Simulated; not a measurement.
Starting geometry of a relaxation of a model of partly ordered In8Ga8Zn8O34 on rock-salt TiN (001), as a machine-learned potential (CHGNet) left it. It is a model cell: composition and starting density were chosen by hand.

```
Ga4In4Ti16Zn4N16O17
1.0
    8.49380     0.00000     0.00000
    0.00000     8.49380     0.00000
    0.00000     0.00000    19.49846
N Ti In Ga Zn O
32 32 8 8 8 34
Cartesian
  1.92399   2.12796   0.32237
  8.28546   0.00524   0.41413
  1.93109   6.39579   0.37646
  8.30910   4.25321   0.42680
  6.18306   2.12229   0.39976
  4.06897   0.03486   0.40641
  6.19302   6.38966   0.35314
  4.08961   4.29027   0.31297
  1.98853   0.00945   2.42348
  8.36201   2.12407   2.44238
  1.99373   4.25276   2.43996
  8.35557   6.37342   2.42594
  6.23329   0.00612   2.40927
  4.10881   2.14330   2.41089
  6.23453   4.25058   2.42851
  4.11331   6.38644   2.42023
  2.06116   2.11514   4.55985
  8.41713   8.48826   4.55266
  2.04915   6.36652   4.56829
  8.41448   4.23311   4.59372
  6.30115   2.11631   4.58188
  4.17908   0.00848   4.56738
  6.29887   6.35926   4.57869
  4.16910   4.25752   4.53374
  2.12960   8.46301   6.59826
  8.48503   2.08213   6.63111
  2.08107   4.23553   6.61575
  8.47178   6.35170   6.57063
  6.31685   8.46290   6.60637
  4.23579   2.10776   6.62326
  6.31927   4.21872   6.63975
  4.22083   6.42240   6.56191
  8.24989   2.10841   0.24135
  1.93585   0.00905   0.26325
  8.26237   6.41154   0.26138
  1.89605   4.27561   0.33101
  4.11180   2.11192   0.23685
  6.17950   0.01384   0.14891
  4.09737   6.43416   0.33769
  6.24033   4.24811   0.27836
  8.35316   0.00985   2.44507
  1.98830   2.12777   2.40878
  8.35568   4.23950   2.46285
  1.98346   6.38176   2.43598
  4.12335   0.02426   2.43524
  6.23952   2.12111   2.45148
  4.12055   4.25199   2.39722
  6.24335   6.38002   2.43393
  8.42978   2.12147   4.58311
  2.06901   8.48845   4.55182
  8.41406   6.35649   4.54419
  2.04518   4.24255   4.57451
  4.17745   2.11733   4.54981
  6.27673   8.48071   4.56379
  4.17398   6.38885   4.54530
  6.29370   4.24613   4.57346
  8.44657   8.47172   6.66093
  2.19236   2.03982   6.70406
  8.44833   4.23740   6.76990
  2.07569   6.39799   6.74227
  4.25466   8.42940   6.93609
  6.31094   2.08519   6.70550
  4.19458   4.27489   6.67859
  6.35994   6.36570   6.79987
  4.24143   6.27136  14.06609
  6.38116   6.57406  12.27471
  4.07114   4.35064  17.34167
  8.00989   8.21723  15.25793
  1.45630   6.94129  12.47464
  1.78956   2.05381  17.34789
  6.01925   4.17384   9.42456
  2.84454   1.35757  10.65990
  1.78091   6.47259  17.42109
  6.67779   3.50429  14.09896
  1.14108   4.49770  14.99349
  4.13146   3.72467  11.90726
  0.02822   6.79462   9.31732
  0.76931   3.65101  11.83665
  0.12891   1.96920   8.99267
  4.67344   7.84994  16.59658
  7.88875   1.10789  12.24314
  2.35310   1.28470  14.23120
  6.43405   2.06144  16.96276
  7.03885   5.51119  16.71285
  5.05476   0.98494  13.59009
  2.17231   4.21861   9.01724
  3.73600   6.61626   9.82434
  5.68436   0.84126   9.99345
  6.28488   1.87445  14.94486
  1.88895   8.40443  17.81461
  1.95953   4.38991  17.86665
  6.13567   0.29762  11.90691
  3.86899   0.14851  15.08116
  5.91640   0.21599  17.68414
  4.12087   4.60218   8.53091
  2.82588   7.80062  11.15764
  4.97000   5.39553  10.97317
  2.41480   4.01734  11.01934
  1.80286   6.28517   8.77323
  3.45828   1.93908  12.71531
  6.81287   6.14303   8.71864
  4.75078   2.57360  10.51899
  5.63929   6.49234  15.71149
  3.90102   2.24547  17.75740
  8.39427   6.37010  17.81408
  0.09456   3.92362   8.74227
  8.24646   2.09991  17.83686
  8.30247   6.72139  11.16614
  6.66198   2.11416   8.76467
  1.98149   6.03416  15.60066
  3.80533   6.51477  17.75929
  0.68783   1.87291  10.90484
  1.82550   2.79168  15.35930
  6.13691   4.05288  17.74904
  7.58849   3.11756  12.51304
  4.44084   8.27882   8.84269
  4.99634   4.17858  13.54614
  7.79378   4.39959  15.27406
  0.76336   0.26601  13.48927
  2.10504   2.07923   8.66687
  8.47343   0.06256   8.64731
  1.20166   4.90534  13.16625
```

The numbers are results of PBE, scalar-relativistic without spin-orbit coupling (plane waves to 420 eV, PAW), not measurements. Sampling: a 2×2×1 Γ-centred mesh; Fermi-Dirac width 0.1 eV; no spin polarisation. The cell may change along c alone.

Cut-offs for bonds: N-N 1.70 Å, N-Ti 2.60 Å, N-In 2.56 Å, N-Ga 2.32 Å, N-Zn 2.32 Å, N-O 1.64 Å, Ti-Ti 3.12 Å, Ti-In 3.12 Å, Ti-Ga 2.90 Å, Ti-Zn 2.90 Å, Ti-O 2.26 Å, In-In 3.12 Å, In-Ga 2.90 Å, In-Zn 2.90 Å, In-O 2.86 Å, Ga-Ga 2.68 Å, Ga-Zn 2.68 Å, Ga-O 2.42 Å, Zn-Zn 2.68 Å, Zn-O 2.36 Å, O-O 1.58 Å. Two cations that share two anions don't count as bonded, nor two that share one unless they lie closer than Ti-Ti 3.04 Å, Ti-In 3.04 Å, Ti-Ga 2.82 Å, Ti-Zn 2.82 Å, In-In 3.04 Å, In-Ga 2.82 Å, In-Zn 2.82 Å, Ga-Ga 2.61 Å, Ga-Zn 2.61 Å, Zn-Zn 2.61 Å.

**Question.** What does the relaxation do?

**Answer.** The energy falls by 12 meV/atom in 27 steps, and the largest force component goes from 0.97 to 0.013 eV/Å. The run converged. The volume changes by +0.6 %, to 1415.3 Å³ (the energy change holds a step of up to some meV/atom where a fresh plane-wave basis is taken at the new cell). Stress components of up to 4.7 GPa stay. Mean coordination at one set of cut-offs (metal atoms count anions alone where O, N, F or Cl are present; crystal and film together): N 5.56 to 5.53, Ti 6.00 to 6.00, In 4.50 to 4.50, Ga 4.38 to 4.50, Zn 4.12 to 4.00, O 3.47 to 3.50.

**Question.** Which 12 atoms move most, and how (Å, apart from the cell's own change and a common shift)?

**Answer.** 
```tsv
atom	dx	dy	dz
O108	0.28	-0.72	-0.10
O103	-0.35	-0.59	0.24
Zn82	-0.36	0.27	-0.32
Ga78	-0.21	0.46	-0.14
In65	-0.40	0.09	0.16
O96	-0.27	0.23	-0.25
O93	0.32	-0.28	0.07
In68	-0.29	-0.01	-0.18
O112	-0.21	0.22	-0.08
In72	-0.18	0.25	0.01
Ga80	0.17	-0.20	0.14
Zn81	-0.13	0.25	-0.07
```
